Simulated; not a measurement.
BaCd2P2 (P-3m1, No. 164, 5 atoms in the cell; start mp-8279) was calculated with r²SCAN0 (plane waves, PAW).

Settings: plane-wave cutoff 520 eV, 6×6×4 k mesh (along the axes of the cell as run), Fermi–Dirac smearing 0.01 eV, scalar-relativistic PAW data made under PBE.

Cell (relaxed with PBEsol):

```
CELL_PARAMETERS angstrom
      4.36801     0.00000     0.00000
     -2.18401     3.78281     0.00000
      0.00000     0.00000     7.46771
ATOMIC_POSITIONS crystal
  Ba 0.00000 0.00000 0.00000
  Cd 0.66667 0.33333 0.36863
  Cd 0.33333 0.66667 0.63137
  P  0.66667 0.33333 0.73481
  P  0.33333 0.66667 0.26519
```

Question: Predict the band gap and smallest direct gap on the k points sampled.

Answer: 
band gap: 2.45 eV (on the SCF k mesh)
smallest direct gap on the k points sampled: 2.54 eV

Note: cell and atoms aren't relaxed at this level (largest force component 0.07 eV/Å, pressure 2.2 GPa).

Spin–orbit coupling is not included.

Static lattice: no zero-point or thermal effects.

Cost on a shared machine: around 6 core-minutes (rough).

A start named mp-… is a Materials Project structure, which need not be a measured phase.
